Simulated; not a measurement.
Ge_Sr+V_O in rock-salt SrO (the name describes the start): one set of geometries, relaxed with PBE, evaluated (PAW, plane waves to 420 eV, 500 eV under r2SCAN) with PBE, r2SCAN.

Set-up: 64-site cell; 2×2×2 shifted k-points; start: the Sr site; O 2.60 Å away; charged states image-corrected; energies good to tenths of an eV; relaxed from one start, so a lower configuration may exist; flagged in the runs: a strain field that reaches the edge of the cell.

```csv
quantity,PBE,r2SCAN
host gap (eV),3.33,…
ε(+2/+1) above the VBM (eV),1.80,…
ε(+1/0) above the VBM (eV),2.27,…
largest moment on one atom at charge +1 (μB),0.06,…
"neutral formation energy against germanium, O2 molecule in a box, fcc Sr (eV)",8.89,…
```

Question: Given the lower rungs, what does r2SCAN give?

Answer: 
- host gap (eV), r2SCAN: 3.81
- ε(+2/+1) above the VBM (eV), r2SCAN: 2.07
- ε(+1/0) above the VBM (eV), r2SCAN: 2.65
- largest moment on one atom at charge +1 (μB), r2SCAN: 0.07
- neutral formation energy against germanium, O2 molecule in a box, fcc Sr (eV), r2SCAN: 9.86

The program is an electronic-structure code.
